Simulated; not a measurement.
Consider this model of amorphous silicon oxide (Si24O47). The frame is taken from the quench, at a set temperature of 300 K (mean kinetic temperature of the stretch 346 K), run with the CHGNet potential and a short-range wall. O atoms were pushed apart under 1.9 Å during the dynamics, to hinder bonds among them. The volume is set by the preparation, not predicted. It is a model cell: composition and starting density were chosen by hand, and all elements were melted together. Formal charges leave 2 electrons over. The stretch lasted under a few ps.

```xyz
71
Lattice="10.2451 0.0000 0.0000 0.0000 10.2451 0.0000 0.0000 0.0000 10.2451" Properties=species:S:1:pos:R:3 pbc="T T T"
Si     5.5277     3.3769     1.5526
Si     0.0937     2.4188     0.0143
Si     0.9477     5.5257     4.0217
Si     2.0046     4.8329     9.3199
Si     4.1418     9.6762     8.6556
Si     8.0336     1.7251     4.6366
Si     9.4515     3.6383     2.6936
Si     3.2948     5.4812     1.7689
Si     6.5355     5.1435     4.0379
Si     8.8627     6.6041     2.7192
Si     2.2837     7.9260     0.4026
Si     9.2890     0.0824     5.7094
Si     7.5902     3.4817     9.2746
Si     1.5574     9.5891     7.0504
Si     4.7185     7.1785     5.3191
Si     7.7741     8.5253     0.5825
Si     7.1998     6.3089     8.8210
Si     2.0092     6.5053     6.8616
Si     5.3722     0.2703     1.1383
Si     6.8670     8.6633     7.0365
Si     6.5590     3.2369     6.2621
Si    10.2073     9.6853     9.6388
Si     4.5332     5.0076     7.6373
Si     3.9168     8.2064     2.7334
O      4.5901     0.3916     9.9450
O      6.0604     4.2975     2.7768
O      4.9507     3.8656     6.5473
O     10.2000     6.7658     3.6869
O      8.5204     0.1947     4.2704
O      0.4985     0.8376     0.1734
O      3.9728     4.0807     1.3776
O      2.3604     6.0624     0.3854
O      8.2280     5.0466     9.1049
O      8.1470     9.5509     6.7104
O      4.3301     6.7239     2.2174
O      2.1454     5.4841     2.8385
O      8.6448     9.3323     9.7182
O      7.0285     7.2176    10.1790
O      1.8184     8.0596     6.8007
O      1.5541     5.7266     5.5812
O      6.0384     8.0896     5.7489
O      3.8317     6.4293     6.7366
O      1.1861     3.5333     9.6125
O      8.9699     1.7579     6.0435
O      3.4722     8.2947     9.5010
O      5.7565     5.6722     8.4241
O      8.8129     7.9390     1.7549
O      5.5517     1.7330     1.8664
O      7.5932     7.3539     7.6655
O      7.1230     3.0398     7.7518
O      3.7467     8.1561     4.4519
O      8.8438     2.4836     9.6449
O      3.4763     4.4414     8.7656
O      5.5847     9.2908     7.9196
O      0.1011     2.9325     1.5639
O      0.8054     8.3648    10.2045
O      6.7772     9.7715     1.0024
O      0.1409     4.0979     3.9755
O      8.2709     2.6128     3.1858
O      6.4674     1.8977     5.2798
O      0.3854     9.8359     8.1201
O      2.3942     8.2916     1.9828
O      0.6699    10.1291     5.7376
O      4.6691     9.5129     2.2233
O      7.4360     6.3986     3.6102
O      3.0545    10.1750     7.4746
O      7.2748     4.3825     5.2747
O      9.0647     5.1695     2.0177
O      6.4108     3.5807     0.1956
O      5.1159     5.8261     4.6205
O      1.3941     5.9095     8.2460
```

These are PBE, scalar-relativistic without spin-orbit coupling (plane waves to 420 eV, PAW) values and carry that method's errors. Sampling: the zone centre alone; Fermi-Dirac width 0.02 eV; no spin polarisation.

Task: What static pressure (without the ions' kinetic part) does the frame have on this sampling and cutoff?

Result: -3.9 kbar

Task: Which atoms bear the largest forces, and how large is the r.m.s. force component?

Result: O36 (3.30 eV/Å along [-0.56, -0.19, 0.81]), O40 (2.94 eV/Å along [-0.31, -0.35, -0.88]), Si21 (2.59 eV/Å along [-0.97, 0.26, -0.03]), O43 (2.50 eV/Å along [-0.59, -0.80, 0.05]), Si12 (2.46 eV/Å along [-0.31, 0.28, 0.91]), Si24 (2.42 eV/Å along [-0.91, 0.13, 0.40]), Si15 (2.36 eV/Å along [0.39, 0.71, 0.59]), O65 (2.28 eV/Å along [0.78, 0.48, -0.41]). The r.m.s. component is 0.84 eV/Å.
